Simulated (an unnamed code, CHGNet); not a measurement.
For LiZnPS₄ (I-4, No. 82), the machine-learned potential CHGNet-r²SCAN (trained on r²SCAN data) gives:

```
Item                  Result
-------------------  -------
lattice parameter a  5.600 Å
lattice parameter c  9.288 Å
```

What does PBEsol in the unnamed code (plane waves, PAW) give for the same quantities?


- lattice constant a: 5.729 Å (goes up by 2.3 %)
- lattice parameter c: 8.876 Å (shrinks by 4.4 %)

Changes are worked out from the printed values.

Unless a cell is named, each level is at its own relaxed cell (CHGNet-r²SCAN 20.80, PBEsol 20.81 Å³/atom).

The unnamed code's density-functional and Hartree–Fock values are scalar-relativistic unless marked +SOC, with PAW data made under PBE.

The unnamed code is a first-principles code.
